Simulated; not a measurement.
Carrier properties of CdS under load (space group Imm2)

Here is the system:

```
CdS
1.0
   -0.05534     2.87970     3.02368
    2.87970    -0.05534     3.02368
    2.82436     2.82436     0.00000
Cd S
1 1
Direct
  0.99587   0.99587   0.00413
  0.25413   0.25413   0.24587
```

Method: r2SCAN with spin-orbit coupling, rigid bands (plane waves, PAW). Condition of this run: uniaxial stress along [110] of 2 GPa (compression positive) (the target of the relaxation). Cell: cell and atoms relaxed with r2SCAN, then loaded as said.

```
Property                                                                                                                                                              Value
---------------------------------------------------------------------------------------------------------------------------------------  ----------------------------------
band gap                                                                                                                                                            1.42 eV
electron conductivity mass (300 K, dilute)                                                                                               0.164 (x), 0.164 (y), 0.168 (z) mₑ
hole conductivity mass (300 K, dilute)                                                                                                      0.47 (x), 0.47 (y), 0.94 (z) mₑ
effective density of states N_c (300 K)                                                                                                                         1.7e18 cm⁻³
effective density of states N_v (300 K)                                                                                                                         2.2e19 cm⁻³
density-of-states mass, electrons                                                                                                                                  0.164 mₑ
density-of-states mass, holes                                                                                                                                       0.92 mₑ
Seebeck coefficient, n-type 1e19 cm⁻³, 300 K                                                                                                                       -98 μV/K
best n-type power factor at 300 K for τ = 10 fs (best axis; densities from 1e16 to 1e21 cm⁻³ tried, whether or not they can be reached)        1.52 μW/(cm·K²) at 3e18 cm⁻³
Seebeck coefficient, p-type 1e19 cm⁻³, 300 K                                                                                                                       296 μV/K
```

Rigid bands; masses and Seebeck coefficients take one relaxation time τ for all states and one kind of carrier; polarons and phonon drag are left out. The axes x, y and z are the cubic ones, and the best axis is the best of these three. Under this load x and y are not principal axes: in the plane, holes conduct far better along [110] than along [1-10], which the equal x and y masses don't show.

CdS under load (space group Imm2) is not the form stable at room temperature and pressure; it is the zincblende form, distorted by the load.
